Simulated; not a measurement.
Cubic perovskite PbTiO₃ (cubic high-temperature phase), treated with HSE06 (plane waves, PAW).

Run with plane-wave cutoff 460 eV, 6×6×6 k mesh, Fermi–Dirac smearing 0.01 eV, no spin polarisation, scalar-relativistic PAW data made under PBE.

Response to compression and expansion:

| V (Å³/atom) | P (GPa) | direct gap at Γ (eV) | smallest gap on the k mesh (eV) |
|---|---|---|---|
| 11.445 | 11.81 | 4.322 | 2.623 |
| 11.746 | 5.71 | 4.253 | 2.673 |
| 12.047 | 0.39 | 4.183 | 2.716 |
| 12.232 | -2.54 | 4.139 | 2.738 |
| 12.650 | -8.34 | 4.038 | 2.779 |

The fundamental gap (2.72 eV at the equilibrium volume, on the SCF mesh) lies elsewhere than Γ–Γ.

Note: the relaxation could not lower the start's symmetry, so the cell can be a saddle point above a distorted one.

Spin–orbit coupling is not included; with these elements it can move the gap by several tenths of an eV or more.
